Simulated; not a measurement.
Starting structure for N on the 1x1 (111) surface of fcc Rh, one in a 2x1 cell, started at the site 'bridge Rh-Rh (span 2.7 Å)'.

```
CELL_PARAMETERS angstrom
      5.41644     0.00000     0.00000
     -1.35411     2.34539     0.00000
      0.00000     0.00000    26.00000
ATOMIC_POSITIONS crystal
  Rh 0.16667 0.66667 0.37435
  Rh 0.66667 0.66667 0.37435
  Rh 0.33333 0.33333 0.45810
  Rh 0.83333 0.33333 0.45810
  Rh 0.00000 0.00000 0.54190
  Rh 0.50000 0.00000 0.54190
  Rh 0.16667 0.66667 0.62565
  Rh 0.66667 0.66667 0.62565
  N  0.16667 0.16667 0.69181
```

Computed with PBE (plane waves to 420 eV, PAW).

Set-up: 9 atoms, 6.5 Å thick at the start under the adsorbate (thin: gaps and levels are the slab's own); mesh 6x12x1; 0.1 eV smearing; dipole correction on; 4 atoms held, the rest relaxed; symmetry of the start imposed; no spin, no spin-orbit, no U, no dispersion correction. Held atoms (counted from 1): 1, 2, 3, 4.

**Question.** Which atoms move most when this structure relaxes, how far, and what energy is gained?

**Answer.** the energy falls by 2.20 eV. At the end it is bonded to 3 Rh. In PBE it is, or lies within 0.03 eV of, the lowest of the starts that converged. Moves over a fifth of the largest (Å, atoms counted from 1):

```json
[
 {"atom": "N9", "Δx": "-0.76", "Δy": "-0.44", "Δz": "-0.50"}
]
```

Path of the relaxation:

| step | E − E_final (eV) | largest force component (eV/Å) |
|---|---|---|
| 1 | 2.199 | 4.423 |
| 2 | 1.135 | 2.021 |
| 4 | 0.891 | 0.625 |
| 5 | 0.629 | 1.216 |
| 7 | 0.129 | 1.613 |
| 8 | 0.011 | 0.156 |
| 10 | 0.000 | 0.042 |
| 11 | 0.000 | 0.007 |
